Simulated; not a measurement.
Input and output of a self-consistent single point for PbF₄ (P1, 5 atoms in the cell) (unnamed code).

Method: PBEsol, PAW files made with PBE (plane waves; the unnamed code).

The change in words: atoms moved at random. Reference geometry:
```xyz
5
Lattice="-2.1751 2.1751 3.9849 2.1751 -2.1751 3.9849 2.1751 2.1751 -3.9849" Properties=species:S:1:pos:R:3 pbc="T T T"
Pb     0.0000     0.0000     0.0000
F      0.0000     0.0000     5.9627
F      0.0000     0.0000     2.0072
F      0.0000     2.1751     0.0000
F      2.1751     0.0000     0.0000
```

Reference input (self-consistent single point, DFT, PBEsol, plane waves, PAW files made with PBE): kpoints.mp_grid.grid = 6 6 6; hamiltonian.xc = pbesol; hamiltonian.pseudopotentials = {kind: paw} (an earlier, softer set of the program's PAW files); scf.occupations.method = fixed. This run's input differs from it in these lines:

Unnamed-code input:
```diff
@@ -6,7 +6,7 @@
   atoms:
-    - { symbol: Pb, position_ang: [0.000000, 0.000000, 0.000000] }
-    - { symbol: F, position_ang: [0.000000, -0.000000, 5.962660] }
-    - { symbol: F, position_ang: [0.000000, -0.000000, 2.007212] }
-    - { symbol: F, position_ang: [0.000000, 2.175087, 0.000000] }
-    - { symbol: F, position_ang: [2.175087, 0.000000, 0.000000] }
+    - { symbol: Pb, position_ang: [-0.008185, 0.016663, -0.001303] }
+    - { symbol: F, position_ang: [0.041490, 0.005074, 5.975168] }
+    - { symbol: F, position_ang: [-0.065140, 0.019280, 1.991814] }
+    - { symbol: F, position_ang: [0.011071, 2.145414, 0.020626] }
+    - { symbol: F, position_ang: [2.195848, -0.011343, -0.016430] }
 kpoints:
```

The program printed (abridged):

```
SCF iter   1: F=—  HF=-14957.818890 eV  |F-HF|=—  |Δ(HF+E_count)|=         —  Δρ=8.47e-2  dr2=2.74e0  ethr=3.10e-3  ⟨swp⟩=5.0  Hψ=11674  notcnv=0  defer=318
all-band conjugate gradients solve this SCF's bands
preconditioner: auto → none
SCF iter   2: F=—  HF=-14957.056346 eV  |F-HF|=—  |Δ(HF+E_count)|=   7.63e-1  Δρ=3.79e-2  dr2=7.43e-1  ethr=3.10e-3  ⟨swp⟩=3.0  Hψ=6535  notcnv=0  defer=298
   [... lines left out ...]
SCF iter   6: F=—  HF=-14956.856715 eV  |F-HF|=—  |Δ(HF+E_count)|=   5.22e-5  Δρ=4.16e-4  dr2=5.52e-5  ethr=2.93e-6  ⟨swp⟩=3.4  Hψ=5207  notcnv=0  defer=336
SCF iter   7: F=—  HF=-14956.856772 eV  |F-HF|=—  |Δ(HF+E_count)|=   5.74e-5  Δρ=8.00e-5  dr2=3.81e-6  ethr=1.32e-7  ⟨swp⟩=2.5  Hψ=5233  notcnv=0  defer=322
SCF iter   8: F=—  HF=-14956.856773 eV  |F-HF|=—  |Δ(HF+E_count)|=   1.17e-6  Δρ=6.86e-5  dr2=2.58e-6  ethr=9.07e-9  ⟨swp⟩=2.1  Hψ=4876  notcnv=0  defer=328
SCF iter   9: F=-14956.856773 eV  HF=-14956.856773 eV  |F-HF|=3.51e-9  |Δ(HF+E_count)|=   4.98e-7  Δρ=1.10e-5  dr2=4.44e-8  ethr=2.38e-10  ⟨swp⟩=11.4  Hψ=18656  notcnv=0
SCF 1 converged in 9 iterations: F = -14956.856773 eV  dr2 = 4.44e-8
Free energy (F): -14956.856773 eV
Internal energy: -14956.856773 eV  (E = F + TS)
E sigma→0 (E₀):  -14956.856773 eV
Fermi energy:    1.319767 eV
--- Forces (eV/Å), atoms counted from 1 ---
  atom   1  Pb     0.22334931    -0.36285782    -0.00267777
  atom   2  F     -0.06457982    -0.03482823     0.41149597
  atom   3  F      0.13875186    -0.06644579    -0.39391668
  atom   4  F      0.00631835     0.47434913    -0.02983627
  atom   5  F     -0.30381871    -0.01024683     0.01493208
--- Stress (GPa, compression-positive) ---
       -1.774648       0.038467       0.432089
        0.038466      -1.511369      -0.044251
        0.432091      -0.044251      -2.453037
  P = ⅓ Tr σ = -1.9130 GPa (-19.130 kbar)
  The stress holds the Pulay correction. Without it, at fixed plane waves, as pw.x and ABINIT print it: P = -2.3233 GPa
```

The run converged in 9 iterations. Against the reference run the free energy rises by 1.4 meV/atom, the pressure goes from -2.81 to -1.91 GPa, the largest force goes from 0.624 to 0.475 eV/Å and the gap on the mesh goes from 1.749 to 1.869 eV.

The starting cell comes from a database of computed structures (which also holds hypothetical and non-ambient phases and stackings), without a prior relaxation at this level. Its lattice was rescaled by a random factor within 2.5 % of one. For this run, on top of that: atoms moved at random. Spin-orbit coupling is off. The unnamed code's pressure includes its estimate of the finite-basis (Pulay) stress.
